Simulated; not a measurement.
Response to strain in ZnS

Take ZnS in the zinc blende structure (space group F-43m, No. 216) as the base.

```cif
data_SZn
_chemical_formula_sum 'Zn1 S1'
_space_group_name_H-M_alt 'P 1'
_space_group_IT_number 1
_cell_length_a 3.78772
_cell_length_b 3.78772
_cell_length_c 3.78772
_cell_angle_alpha 60.000
_cell_angle_beta 60.000
_cell_angle_gamma 60.000
loop_
_space_group_symop_operation_xyz
  'x, y, z'
loop_
_atom_site_label
_atom_site_type_symbol
_atom_site_fract_x
_atom_site_fract_y
_atom_site_fract_z
_atom_site_occupancy
Zn1 Zn 0.00000 0.00000 0.00000 1
S1 S 0.25000 0.25000 0.25000 1
```

Strains are applied to the cell and any free atomic positions relax.

Method: Kohn–Sham DFT with the PBEsol functional, run with PAW and 420 eV plane waves, no spin-orbit coupling.

Notes on the quantities. hole mass: degenerate bands, along [100].

| case | hole mass | pressure | volume per atom | band gap |
|---|---|---|---|---|
| base | 0.18, 0.68, 0.68 mₑ (at Γ) | -0.01 GPa | 19.21 Å³ | 2.09 eV |
| isotropic strain −3.00 % | 0.20, 0.59, 0.59 mₑ (at Γ) | 8.83 GPa | 17.53 Å³ | 2.49 eV |
| isotropic strain −2.00 % | 0.20, 0.61, 0.61 mₑ (at Γ) | 5.46 GPa | 18.08 Å³ | 2.35 eV |
| isotropic strain −1.00 % | 0.19, 0.64, 0.64 mₑ (at Γ) | 2.54 GPa | 18.64 Å³ | 2.22 eV |
| isotropic strain −0.50 % | 0.19, 0.65, 0.65 mₑ (at Γ) | 1.22 GPa | 18.93 Å³ | 2.15 eV |
| isotropic strain +0.50 % | 0.18, 0.67, 0.67 mₑ (at Γ) | … | 19.50 Å³ | … |
| isotropic strain +1.00 % | 0.17, 0.69, 0.69 mₑ (at Γ) | -2.21 GPa | 19.79 Å³ | 1.96 eV |
| isotropic strain +1.50 % | 0.17, 0.70, 0.70 mₑ (at Γ) | -3.20 GPa | 20.09 Å³ | 1.90 eV |
| isotropic strain +2.00 % | 0.17, 0.71, 0.71 mₑ (at Γ) | -4.11 GPa | 20.39 Å³ | 1.83 eV |
| isotropic strain +2.50 % | 0.16, 0.73, 0.73 mₑ (at Γ) | -4.96 GPa | 20.69 Å³ | 1.77 eV |

**Question.** Fill in the withheld entries from the trend.

**Answer.** 
- isotropic strain +0.50 %, pressure: -1.15 GPa
- isotropic strain +0.50 %, band gap: 2.02 eV

Masses are band curvatures over ±0.01 Å⁻¹ around the edge. The base's heavy masses (0.68 mₑ) lie slightly above the smooth trend of the strained cells; so small an offset is numerical scatter, not an effect of strain. Whether these cells are dynamically stable was not tested.
